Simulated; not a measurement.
System: antifluorite Na₂S. Method: LDA (PAW).

Run with plane-wave cutoff 520 eV, 10×10×10 k mesh, scalar-relativistic PAW data made under PBE.

Computed at the level's own relaxed cell.

Question: Predict the Poisson ratio, elastic constant C11, elastic constant C44 and elastic constant C12.

Answer: 
- Poisson ratio = 0.251
- elastic constant C11 = 61.0 GPa
- elastic constant C44 = 19.8 GPa
- elastic constant C12 = 19.9 GPa

Elastic constants are with the ions relaxed.

Computed values are for the static lattice.

Cost on a shared machine: very roughly 110 core-seconds.
